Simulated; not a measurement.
# One base run on ZrSiO4 (I4_1/amd, 12 atoms in the cell) and variants with one or two settings moved

```yaml
crystal:
  lattice:
    - [-3.29734, 3.29734, 2.98627]
    - [3.29734, -3.29734, 2.98627]
    - [3.29734, 3.29734, -2.98627]
  atoms:
    - { symbol: Zr, position: [0.00000, 0.00000, 0.00000] }
    - { symbol: Zr, position: [0.75000, 0.25000, 0.50000] }
    - { symbol: Si, position: [0.50000, 0.50000, 0.00000] }
    - { symbol: Si, position: [0.25000, 0.75000, 0.50000] }
    - { symbol: O, position: [0.13668, 0.32070, 0.81598] }
    - { symbol: O, position: [0.07070, 0.75472, 0.68402] }
    - { symbol: O, position: [0.50472, 0.32070, 0.18402] }
    - { symbol: O, position: [0.07070, 0.38668, 0.31598] }
    - { symbol: O, position: [0.61332, 0.92930, 0.68402] }
    - { symbol: O, position: [0.67930, 0.86332, 0.18402] }
    - { symbol: O, position: [0.24528, 0.92930, 0.31598] }
    - { symbol: O, position: [0.67930, 0.49528, 0.81598] }
```

Base run A: HSE06, PAW files made with PBE, self-consistent single point.

Its settings: basis.ecutwfc = 420 eV; kpoints.mp_grid.grid = 3 3 3; kpoints.mp_grid.shift = 0.5 0.5 0.5; hamiltonian.xc = hse06; hamiltonian.pseudopotentials = {kind: paw} (the program's default PAW files); scf.occupations.method = gaussian; scf.occupations.width = 0.05 eV.

The starting cell comes from a database of computed structures (which also holds hypothetical and non-ambient phases and stackings), without a prior relaxation at this level. Its lattice was rescaled by a random factor within 2.5 % of one. The program's pressure includes its estimate of the finite-basis (Pulay) stress. Another mesh or the band path of this cell gives a smaller gap, so this value is not converged in the mesh.

ΔF is the free energy per atom less that of run A. A dash stands where there is no value to compare (another energy zero or no entropy term, no result, no spin, no clean gap, or a mesh too coarse for one). Total energies depend on the potentials, the functional and any Hubbard or dispersion term, so they are compared only between runs that share all of them.

```json
[
 {"run": "A", "change": "base", "ΔF (meV/atom)": "0.00", "pressure (GPa)": "1.34", "largest force (eV/Å)": "0.107", "gap on the mesh (eV)": "6.625"},
 {"run": "B", "change": "hamiltonian.xc: hse06 → pbe [PBE]", "ΔF (meV/atom)": "–", "pressure (GPa)": "8.11", "largest force (eV/Å)": "0.431", "gap on the mesh (eV)": "4.843"},
 {"run": "C", "change": "hamiltonian.xc: hse06 → pbe0 [PBE0]", "ΔF (meV/atom)": "–", "pressure (GPa)": "1.27", "largest force (eV/Å)": "0.095", "gap on the mesh (eV)": "7.403"},
 {"run": "D", "change": "scf.convergence.dr2_threshold: default (1e-07 eV) → 0.001 eV", "ΔF (meV/atom)": "0.00", "pressure (GPa)": "1.33", "largest force (eV/Å)": "0.107", "gap on the mesh (eV)": "6.625"},
 {"run": "E", "change": "scf.exx.singularity: default → gygi_baldereschi", "ΔF (meV/atom)": "–", "pressure (GPa)": "1.32", "largest force (eV/Å)": "0.107", "gap on the mesh (eV)": "6.625"},
 {"run": "F", "change": "scf.mixing.preconditioner: default (the program chose none) → local_kerker", "ΔF (meV/atom)": "0.00", "pressure (GPa)": "1.33", "largest force (eV/Å)": "0.107", "gap on the mesh (eV)": "6.625"},
 {"run": "G", "change": "scf.mixing.algorithm: default (the program chose MSR1) → broyden", "ΔF (meV/atom)": "0.00", "pressure (GPa)": "1.33", "largest force (eV/Å)": "0.107", "gap on the mesh (eV)": "6.625"}
]
```

Run B against A: The pressure goes from 1.34 to 8.11 GPa, the largest force goes from 0.107 to 0.431 eV/Å and the gap on the mesh goes from 6.625 to 4.843 eV.

Run C against A: The pressure hardly changes (1.34 to 1.27 GPa), the largest force goes from 0.107 to 0.095 eV/Å and the gap on the mesh goes from 6.625 to 7.403 eV.

Keys are those of the program.
